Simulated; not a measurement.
The reference is LaAlO3 in the cubic perovskite structure (space group Pm-3m, No. 221; a = 3.8124 Å). Axes: x, y, z lie along the cube axes.

The values are results of PBE (PAW; 420 eV plane waves; no spin-orbit coupling), not measurements.

Strains are applied to the cell and any free atomic positions relax; under biaxial strain the out-of-plane vector relaxes too.

One change was made to it. Results:

| quantity | base | after |
|---|---|---|
| energy relative to the base (free energy F) | 0 meV/atom | +4.5 meV/atom |
| smallest direct gap | 3.63 eV | 3.49 eV |

**Question.** What was done to the base?
(A) biaxial strain +2.04 %, plane normal [111], relaxed out of plane
(B) biaxial strain −0.60 %, plane normal [110], relaxed out of plane
(C) uniaxial strain ε_zz = −1.94 %
(D) biaxial strain +1.30 %, plane normal [001], relaxed out of plane

**Answer.** C, uniaxial strain ε_zz = −1.94 %. For comparison, the smallest direct gap in the other runs: biaxial strain +2.04 %, plane normal [111], relaxed out of plane gives 3.44 eV; biaxial strain −0.60 %, plane normal [110], relaxed out of plane gives 3.56 eV; biaxial strain +1.30 %, plane normal [001], relaxed out of plane gives 3.44 eV.

Whether these cells are dynamically stable was not tested. Many cubic perovskites are stable only at high temperature; tilts and polar distortions were not tested.
